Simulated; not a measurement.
Cell and atoms of partly ordered In9Ga9Zn9O34 on rock-salt TiN (001): The frame is taken from a snapshot of dynamics held at 1035 K (mean kinetic temperature of the stretch 1019 K), run with the CHGNet potential and a short-range wall. O and N atoms were pushed apart under 1.9 Å during the dynamics, to hinder bonds among them. The film was packed at a set density and make-up, and crystal atoms are held in the hot stages. The stretch lasted under a few ps.

```
Ga9In9Ti32Zn9N32O34
1.0
    8.49380     0.00000     0.00000
    0.00000     8.49380     0.00000
    0.00000     0.00000    20.77123
N Ti In Ga Zn O
32 32 9 9 9 34
Direct
  0.23212   0.25760   0.02915
  0.97135   0.98613   0.01074
  0.22183   0.73932   0.01750
  0.98743   0.48336   0.01087
  0.73217   0.23674   0.00769
  0.46614   0.98602   0.01246
  0.70386   0.74424   0.00096
  0.47439   0.49352   0.01227
  0.23609   0.98504   0.11619
  0.95964   0.22783   0.11250
  0.22700   0.48410   0.12059
  0.98048   0.75233   0.10788
  0.72292   0.97348   0.11439
  0.50147   0.24680   0.10653
  0.74236   0.50291   0.10580
  0.47478   0.73741   0.10553
  0.21400   0.22600   0.22307
  0.96140   0.97011   0.21344
  0.25820   0.73355   0.22170
  0.95738   0.47820   0.21215
  0.71485   0.24255   0.20680
  0.47504   0.96487   0.21930
  0.74529   0.73909   0.21992
  0.47386   0.46999   0.21782
  0.21387   0.99467   0.32879
  0.95335   0.21617   0.31721
  0.19050   0.48369   0.30691
  0.95973   0.72113   0.31360
  0.73070   0.97506   0.32222
  0.44232   0.21543   0.31645
  0.71788   0.48856   0.31856
  0.46862   0.74105   0.31767
  0.97193   0.22236   0.00208
  0.20464   0.98167   0.00657
  0.97389   0.74690   0.98615
  0.21527   0.50934   0.01205
  0.44133   0.26258   0.00408
  0.73631   0.00945   0.00644
  0.46920   0.76072   0.99920
  0.71908   0.52061   0.99677
  0.00411   0.98639   0.11798
  0.22751   0.24651   0.12045
  0.97176   0.46721   0.11542
  0.22841   0.75120   0.11925
  0.49149   0.98457   0.11637
  0.72984   0.27219   0.10702
  0.46090   0.47386   0.11032
  0.71635   0.74832   0.10560
  0.96877   0.23592   0.21730
  0.20715   0.00128   0.22655
  0.97555   0.71174   0.21901
  0.22493   0.46269   0.21571
  0.46570   0.23937   0.22206
  0.71627   0.99241   0.21697
  0.49177   0.73731   0.21679
  0.68707   0.49749   0.21779
  0.97560   0.97710   0.31959
  0.19552   0.22566   0.33368
  0.94359   0.43828   0.32614
  0.20635   0.70298   0.32388
  0.48821   0.96975   0.33042
  0.68257   0.22198   0.33621
  0.46556   0.47645   0.31951
  0.72975   0.71255   0.33169
  0.74417   0.40506   0.73378
  0.15003   0.57186   0.52202
  0.88820   0.19713   0.59292
  0.58096   0.53393   0.57526
  0.73271   0.98574   0.43866
  0.18893   0.42611   0.63812
  0.97111   0.06138   0.84331
  0.15314   0.92194   0.48008
  0.66984   0.76020   0.85485
  0.45706   0.71486   0.43358
  0.97521   0.45764   0.88513
  0.30340   0.42196   0.81698
  0.55747   0.89778   0.57666
  0.57680   0.99349   0.73866
  0.92758   0.78019   0.62499
  0.45692   0.24698   0.63265
  0.41940   0.03184   0.89654
  0.43268   0.64337   0.72707
  0.81372   0.53386   0.47366
  0.04077   0.63168   0.73281
  0.06584   0.27316   0.47131
  0.21537   0.00661   0.62930
  0.45553   0.25518   0.45701
  0.59090   0.36571   0.86077
  0.23569   0.73808   0.87153
  0.18639   0.07390   0.77159
  0.86416   0.11834   0.71783
  0.93372   0.42160   0.54139
  0.97282   0.00781   0.41974
  0.23457   0.72423   0.41993
  0.71967   0.70972   0.41818
  0.07840   0.89164   0.69603
  0.01228   0.69977   0.90489
  0.88150   0.60933   0.67061
  0.24264   0.23585   0.41922
  0.46258   0.74788   0.90198
  0.09169   0.80465   0.57191
  0.47218   0.50133   0.40423
  0.21337   0.45692   0.89523
  0.63323   0.64283   0.77100
  0.23061   0.94310   0.92284
  0.49761   0.32232   0.54657
  0.40589   0.04401   0.58072
  0.58894   0.20695   0.70212
  0.47430   0.84876   0.67464
  0.66634   0.22670   0.43045
  0.76179   0.86630   0.57374
  0.48826   0.94245   0.42438
  0.26957   0.18204   0.68550
  0.95673   0.24249   0.90784
  0.95347   0.47095   0.78944
  0.07998   0.11860   0.54080
  0.44288   0.23874   0.91842
  0.78920   0.94334   0.91052
  0.97864   0.45524   0.40653
  0.40192   0.00220   0.79964
  0.74379   0.48364   0.90676
  0.44998   0.71284   0.52650
  0.24785   0.66156   0.77158
  0.42180   0.48018   0.66127
  0.76357   0.98220   0.77858
```

The numbers are results of PBE, scalar-relativistic without spin-orbit coupling (plane waves to 420 eV, PAW), not measurements. Sampling: a 2×2×1 Γ-centred mesh; Fermi-Dirac width 0.1 eV; no spin polarisation.

Question: What static pressure (without the ions' kinetic part) does the frame have on this sampling and cutoff?

Answer: 2.61 GPa

Question: List the forces that the calculation returns.

Answer: 
```
atom     Fx     Fy     Fz
----  -----  -----  -----
N1    -1.81  -1.24  -3.27
N2     0.31   0.45   0.21
N3    -0.44   0.21  -0.80
N4    -1.18   0.74  -0.64
N5    -0.02   0.22   0.53
N6     0.29   1.23  -0.79
N7     1.43   0.30   0.94
N8    -0.33   0.23  -0.89
N9    -0.08   0.72   0.06
N10    2.03   0.54  -0.07
N11   -0.98   1.39  -2.29
N12   -0.06  -1.11   0.88
N13    0.75   1.86  -1.00
N14   -2.72  -1.08   0.56
N15   -1.97  -0.31  -0.04
N16    0.20   0.43   0.92
N17    0.06   0.83   0.10
N18    1.51   1.07   1.58
N19   -3.52  -0.17  -0.39
N20    0.66   0.09   0.85
N21   -0.26  -0.38   1.64
N22    0.04   2.48  -0.02
N23   -2.37  -0.51  -0.78
N24   -2.75   1.37  -0.24
N25   -0.23  -1.27  -1.64
N26   -0.06  -0.25  -0.09
N27    1.07  -0.78   2.29
N28    1.42   0.19   0.97
N29   -1.38   0.42   0.33
N30    2.03   1.09   0.85
N31   -1.45  -1.97  -0.69
N32    0.58  -1.47   0.24
Ti33   0.19   1.84   0.16
Ti34   1.28   0.19   2.94
Ti35  -0.40   0.18   2.48
Ti36   0.18  -0.85   0.49
Ti37   2.27  -0.87   2.66
Ti38  -0.83  -2.09  -0.65
Ti39  -0.12  -0.90   1.02
Ti40   0.42  -2.38   1.40
Ti41  -2.84  -0.04   0.11
Ti42  -0.06  -2.26  -0.26
Ti43   1.77   1.92  -0.85
Ti44   0.38  -1.42  -0.05
Ti45  -2.17   0.51  -0.43
Ti46  -0.74  -2.01   0.23
Ti47   1.64   2.19   1.08
Ti48   1.18  -1.98   0.89
Ti49  -0.87  -0.76  -1.28
Ti50   1.40  -2.43  -0.96
Ti51  -0.45   1.15  -1.16
Ti52   0.16   1.27   0.16
Ti53   0.68  -2.37  -1.33
Ti54   1.08  -0.69  -0.17
Ti55  -0.95  -0.05   0.09
Ti56   5.34  -1.23  -1.04
Ti57  -0.64   0.34   0.11
Ti58   1.75  -0.13  -0.80
Ti59   0.57   2.79  -2.24
Ti60   0.22   1.26  -0.48
Ti61  -2.14   0.38  -1.59
Ti62   1.37   1.15  -0.26
Ti63  -0.27   0.06   0.01
Ti64   0.02   1.11  -2.32
In65   0.45   1.55   0.83
In66   0.93   0.42  -0.41
In67  -0.73   0.38   0.49
In68   1.31   1.22   0.14
In69   0.83  -0.69   1.34
In70  -2.03  -0.83   1.12
In71  -1.80  -0.92   1.56
In72  -0.21   0.42   0.30
In73   2.00   0.61   0.17
Ga74   0.40  -0.44   0.54
Ga75   0.54   0.50  -1.32
Ga76   0.25  -0.70  -0.65
Ga77  -2.20  -1.49   1.10
Ga78  -3.21   0.09  -1.09
Ga79  -0.55   1.48   0.67
Ga80  -0.15  -1.92  -0.04
Ga81   0.55  -1.01  -1.73
Ga82   1.60   1.65  -1.30
Zn83  -0.17  -0.22  -0.11
Zn84   0.48   0.64   0.53
Zn85  -0.82   0.64   0.34
Zn86  -0.78  -1.36   0.35
Zn87  -0.89   0.74   0.48
Zn88  -0.36  -0.41  -0.94
Zn89  -0.03  -0.83  -0.50
Zn90   1.82  -0.10  -2.34
Zn91   1.28  -0.03  -1.16
O92   -0.84  -0.45  -1.28
O93   -0.12  -0.43  -0.11
O94   -0.65   0.44  -0.06
O95   -0.04   0.09   2.13
O96   -1.17   0.23  -0.59
O97   -0.02  -0.47  -1.57
O98   -0.65  -0.97   0.14
O99    0.84  -0.04   0.72
O100  -1.03   0.35   0.96
O101   1.27  -0.42  -1.84
O102  -0.37  -0.24   2.18
O103  -1.40   1.33   1.43
O104  -1.03  -0.64  -0.74
O105  -0.64   0.80  -2.76
O106  -0.73  -0.91   0.43
O107   0.36   0.66  -0.65
O108   0.13  -1.33  -0.50
O109   0.97  -0.52   1.13
O110   1.00   0.04  -1.73
O111   1.16   0.42  -0.26
O112  -0.37   0.06   0.10
O113  -0.41   0.91  -0.35
O114   0.38   0.47   1.42
O115   0.40  -0.09   1.81
O116   0.99  -0.38  -0.42
O117   0.63  -0.27  -2.18
O118  -0.50   0.17  -0.51
O119  -0.29  -0.06   3.55
O120   0.60   0.01   1.46
O121   0.39   1.32   0.01
O122   0.28   1.24   0.00
O123   0.11  -0.25   1.44
O124   1.75   1.09   0.55
O125   0.29  -0.75   0.48
```
(forces in eV/Å)
